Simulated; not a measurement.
System: ZrAl3 (I4/mmm, No. 139). Method: r²SCAN+rVV10 (PAW).

Output (set-up and result lines):

```
Relaxation: its limit of steps is 80 (relax.max_steps)
Crystal: 8 atoms, lattice volume = 131.680 Å³
Basis set: ecut = 560 eV, 4001 PW (Γ), FFT grids on a1+a3, a2+a3, a3, exchange–correlation on 96×96×216 points (27 copies of the dense FFT grid, shifted against one another)
Bands: 29, of which v1, the nominal top of the filled ones, is band 21 counted from 1 (20 counted from 0)
Symmetry: 16 space group operations
Space group: I4/mmm (ITA 139), of the structure as read, at distance tolerance 5.1e-5 Å
k-points: 641 of 8000
Functional: x = r2scan, c = r2scan + rvv10(b = 11.95, C = 0.0093); τ floored in thin density (d = 2e-4 eV/Å³)
SCF iter   1: F=—  HF=-11631.134576 eV  |F-HF|=—  |Δ(HF+E_count)|=         —  Δρ=4.94e-3  dr2=3.73e-2  dr2_τ=5.51e-2
SCF iter   2: F=—  HF=-11631.271387 eV  |F-HF|=—  |Δ(HF+E_count)|=   1.37e-1  Δρ=3.34e-3  dr2=1.75e-2  dr2_τ=3.20e-4
  ...
SCF 1 converged in 7 iterations: F = -11631.269121 eV  dr2 = 3.65e-8
Crystal: 8 atoms, lattice volume = 131.680 Å³
Initial density: handed on by an earlier stage of this run
SCF 2 converged in 6 iterations: F = -11631.267935 eV  dr2 = 1.12e-8
  ...
SCF 3 converged in 9 iterations: F = -11631.269553 eV  dr2 = 1.10e-12
Crystal: 8 atoms, lattice volume = 131.680 Å³
SCF 4 converged in 4 iterations: F = -11631.269570 eV  dr2 = 3.32e-9
Crystal: 8 atoms, lattice volume = 131.680 Å³
SCF 5 converged in 5 iterations: F = -11631.269572 eV  dr2 = 8.90e-11
Crystal: 8 atoms, lattice volume = 131.680 Å³
SCF iter   3: F=—  HF=-11631.269570 eV  |F-HF|=—  |Δ(HF+E_count)|=  5.98e-10  Δρ=1.54e-7  dr2=9.99e-12  dr2_τ=2.15e-11
SCF iter   4: F=-11631.269570 eV  HF=-11631.269570 eV  |F-HF|=0.00e0  |Δ(HF+E_count)|=  1.27e-11  Δρ=5.14e-8  dr2=1.77e-12  dr2_τ=3.58e-13
SCF 6 converged in 4 iterations: F = -11631.269570 eV  dr2 = 1.77e-12
SCF converged after 4 iterations
Free energy (F): -11631.269570 eV
Internal energy: -11631.253902 eV  (E = F + TS)
E sigma→0 (E₀):  -11631.261736 eV
Fermi energy:    10.989541 eV
--- Forces (eV/Å), atoms counted from 1 ---
  atom   1  Zr    -0.00000000    -0.00000000    -0.00015408
  atom   2  Zr     0.00000000     0.00000000     0.00015408
  atom   3  Al     0.00000000     0.00000000     0.00000000
  atom   4  Al     0.00000000     0.00000000     0.00000000
  atom   5  Al     0.00000000    -0.00000000     0.00000000
  atom   6  Al    -0.00000000    -0.00000000    -0.00000000
  atom   7  Al     0.00000000     0.00000000     0.00025160
  atom   8  Al    -0.00000000     0.00000000    -0.00025160
--- Stress (GPa, compression-positive) ---
        4.943968       0.000000       0.000000
        0.000000       4.943968      -0.000000
        0.000000      -0.000000       4.940638
  P = ⅓ Tr σ = 4.9429 GPa (49.429 kbar)
```

Q: Write an input file that could have produced this run (the log leaves some choices open).

A: One answer among several that fit: 
Input:
```yaml
crystal:
  lattice:
    - [-1.9702184419, 1.9702184419, 8.4806907812]
    - [1.9702184419, -1.9702184419, 8.4806907812]
    - [1.9702184419, 1.9702184419, -8.4806907812]
  atoms:
    - { symbol: Zr, position: [0.1187523369, 0.1187523369, 0.0] }
    - { symbol: Zr, position: [0.8812476631, 0.8812476631, 0.0] }
    - { symbol: Al, position: [0.5, 0.0, 0.5] }
    - { symbol: Al, position: [0.0, 0.5, 0.5] }
    - { symbol: Al, position: [0.75, 0.25, 0.5] }
    - { symbol: Al, position: [0.25, 0.75, 0.5] }
    - { symbol: Al, position: [0.3745132337, 0.3745132337, 0.0] }
    - { symbol: Al, position: [0.6254867663, 0.6254867663, 0.0] }
basis:
  ecutwfc: 560
  ecutrho_ratio: 4
  xc_grid: 3
kpoints:
  mp_grid: { grid: [20, 20, 20] }
hamiltonian:
  xc: r2scan
  dispersion: rvv10
  pseudopotentials: { kind: paw }
scf:
  occupations: { method: fermi_dirac, width: 0.05 }
output:
  forces: true
  stress: true
  eigenvalues: true
relax:
  f_tol: 0.004
  escape_saddle: false
  max_steps: 80
  cell: { stress_tol: 0.02, fix: [volume] }
```

The cell is one volume of an energy–volume scan, off the minimum.

The PAW data were made under PBE.

The program is an electronic-structure code.
